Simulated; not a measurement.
What tensor shear ε_xy = +0.46 % does to Mg3Sb2

Consider Mg₃Sb₂ (space group P-3m1, No. 164; a = 4.5959 Å, c = 7.2718 Å). Axes: x lies along a and z along c of the hexagonal cell.

The change: tensor shear ε_xy = +0.46 % (engineering shear γ = 0.0092); the atoms relax in the strained cell.

Calculations: PBE (plane waves to 420 eV, PAW, without spin-orbit coupling), earlier PAW set. k-mesh 12×12×7 (Γ-centred); smearing 0.05 eV (Fermi–Dirac).

| quantity | base | changed | shift |
|---|---|---|---|
| volume per atom | 26.60 Å³ | 26.60 Å³ | 0.00 Å³ |
| space group | P-3m1 (No. 164) | P-1 (No. 2) | – |
| shortest interatomic distance | 2.847 Å | 2.846 Å | -0.001 Å |
| energy relative to the base (free energy F) | 0 meV/atom | +0.1 meV/atom | +0.1 meV/atom |
| pressure (mean of the normal stresses, compression positive) | 0.01 GPa | 0.01 GPa | 0.00 GPa |
| band gap | 0.15 eV | 0.12 eV | -0.03 eV |
| gap character | – | indirect, Γ → k = (0.417, -0.417, 0.286) in the run's primitive reciprocal basis | – |
| smallest direct gap | 1.02 eV | 1.02 eV | 0.00 eV |
| valence-band top at Γ (three highest levels, from the VBM) | 0.00, -0.39, -0.39 eV | 0.00, -0.37, -0.41 eV | – |
| stress (xx, yy, zz, yz, xz, xy; compression positive) | – | (0.00, 0.01, 0.01, 0.00, -0.06, -0.16) GPa | – |

Final structure:

```yaml
crystal:
  lattice:
    - [4.59592, 0.02114, 0.00000]
    - [-2.27965, 3.96961, 0.00000]
    - [0.00000, 0.00000, 7.27176]
  atoms:
    - { symbol: Sb, position: [0.33246, 0.66666, 0.22574] }
    - { symbol: Sb, position: [0.66754, 0.33334, 0.77426] }
    - { symbol: Mg, position: [0.00000, 0.00000, 0.00000] }
    - { symbol: Mg, position: [0.33185, 0.66669, 0.63224] }
    - { symbol: Mg, position: [0.66815, 0.33331, 0.36776] }
```

Spin-orbit coupling, missing from the scalar runs, can matter with Sb. Stability against distortions was not tested. The zero or small gap of Mg3Sb2 can change with the level of theory. k-point labels follow each cell's own Brillouin zone.

The program is a first-principles code.
